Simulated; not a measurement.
# Ca2RuO4: pressure series

Base system: Ca₂RuO₄ (space group Cmce, No. 64; a = 12.416 Å, b = 5.235 Å, c = 5.235 Å; ferromagnetic; a cell from a computed database). This isn't the ambient-pressure phase, which is Pbca with tilted RuO₆ octahedra and an antiferromagnetic insulator at low temperature.

Cell and atoms are relaxed at each pressure.

Level of theory: PBEsol (PAW; 420 eV plane waves; no spin-orbit coupling).

Notes on the quantities. enthalpy: H = E + PV relative to the base's energy.

```tsv
change	enthalpy	shortest interatomic distance	density	largest site moment
base	–	1.914 Å	4.79 g/cm³	0.57 μB
pressure −2 GPa	-0.15 eV/atom	1.921 Å	4.72 g/cm³	0.58 μB
pressure −1 GPa	-0.08 eV/atom	1.917 Å	4.76 g/cm³	0.58 μB
pressure 0.3 GPa	+0.02 eV/atom	1.913 Å	4.80 g/cm³	0.57 μB
pressure 0.7 GPa	+0.05 eV/atom	1.911 Å	4.81 g/cm³	0.57 μB
pressure 1.5 GPa	+0.11 eV/atom	1.908 Å	4.83 g/cm³	0.56 μB
pressure 3 GPa	+0.23 eV/atom	1.903 Å	4.87 g/cm³	0.55 μB
pressure 5 GPa	+0.37 eV/atom	1.897 Å	4.93 g/cm³	0.54 μB
pressure 7.5 GPa	+0.56 eV/atom	1.890 Å	5.00 g/cm³	0.53 μB
pressure 10 GPa	+0.74 eV/atom	1.883 Å	5.06 g/cm³	0.52 μB
```

The magnetic state is the one reached from the starting moments; the real material's order can differ, and small cells can't hold many antiferromagnetic ones. Load acts through the strain it causes; cell and atoms are relaxed under it. Whether these cells are dynamically stable was not tested. Competing phases, the Pbca one included, were not computed. No Hubbard U is applied, and correlation can decide whether such a compound is a metal.
